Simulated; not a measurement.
# PBE-D3(BJ) against r2SCAN+rVV10: BaH₂, biaxial strain +0.61 %, plane normal [001]

Take BaH2 (space group P-3m1, No. 164; a = 4.0355 Å, c = 3.4588 Å) as the base. Axes: x lies along a and z along c of the hexagonal cell.

(Cell as relaxed with PBE-D3(BJ).)

Levels (PAW): PBE-D3(BJ) (420 eV, scalar-relativistic without spin-orbit coupling); r2SCAN+rVV10 (500 eV, no spin-orbit coupling).

Each level relaxes its own structure.

```csv
base,PBE-D3(BJ),r2SCAN+rVV10
volume per atom,16.26 Å³,16.90 Å³
lattice parameter a,4.036 Å,4.089 Å
band gap,0.71 eV,1.15 eV
```

It is then changed as follows: biaxial strain +0.61 %, plane normal [001] (Cartesian); in-plane vectors clamped, the third vector and the atoms free.

| quantity | PBE-D3(BJ) | r2SCAN+rVV10 |
|---|---|---|
| band gap | 0.76 eV | … |
| volume per atom | 16.55 Å³ | … |
| electron mass (principal values) | 0.29, 1.5, 1.5 mₑ | … |

Predict the r2SCAN+rVV10 column.


- band gap, r2SCAN+rVV10: 1.20 eV
- volume per atom, r2SCAN+rVV10: 17.20 Å³
- electron mass (principal values), r2SCAN+rVV10: 0.30, 1.5, 1.5 mₑ

PBE-D3(BJ)'s band gap lies 0.44 eV below r2SCAN+rVV10's; PBE-D3(BJ)'s volume per atom lies 0.65 Å³ below r2SCAN+rVV10's (3.8 %). Neither level is exact; r2SCAN+rVV10 is the comparison here, not a measurement.

Masses are band curvatures over ±0.01 Å⁻¹ around the edge. One number stands for values within 4 % of each other. Relaxations can't break the symmetry they start with, and stability was not tested. BaH2 in this structure type is a model phase that may not exist.
